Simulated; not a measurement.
# TiC, response to strain

The reference is TiC in the rock salt structure (space group Fm-3m, No. 225; relaxed with 0.1 eV smearing).

```yaml
crystal:
  lattice:
    - [0.00000, 2.16636, 2.16636]
    - [2.16636, 0.00000, 2.16636]
    - [2.16636, 2.16636, 0.00000]
  atoms:
    - { symbol: C, position: [0.00000, 0.00000, 0.00000] }
    - { symbol: Ti, position: [0.50000, 0.50000, 0.50000] }
```

Cartesian axes are those of the cell as printed.

Strains are applied to the cell and any free atomic positions relax.

Computed with an electronic-structure code, PBE, PAW, cutoff 420 eV, without spin-orbit coupling, earlier PAW set.

Candidates:
(a) strain tensor (xx, yy, zz, yz, xz, xy) = (+0.03, +1.25, −1.82, +1.54, −0.05, +0.71) %
(b) isotropic strain +4.16 %
(c) uniaxial strain ε_yy = +1.39 %

Notes on the quantities. energy relative to the base: free energy F.

Problem. Order them by energy relative to the base, highest first.

Solution. (b) isotropic strain +4.16 % (+109 meV/atom), (a) strain tensor (xx, yy, zz, yz, xz, xy) = (+0.03, +1.25, −1.82, +1.54, −0.05, +0.71) % (+13 meV/atom), (c) uniaxial strain ε_yy = +1.39 % (+3.0 meV/atom)

Whether these cells are dynamically stable was not tested. The final runs are not spin-polarised.
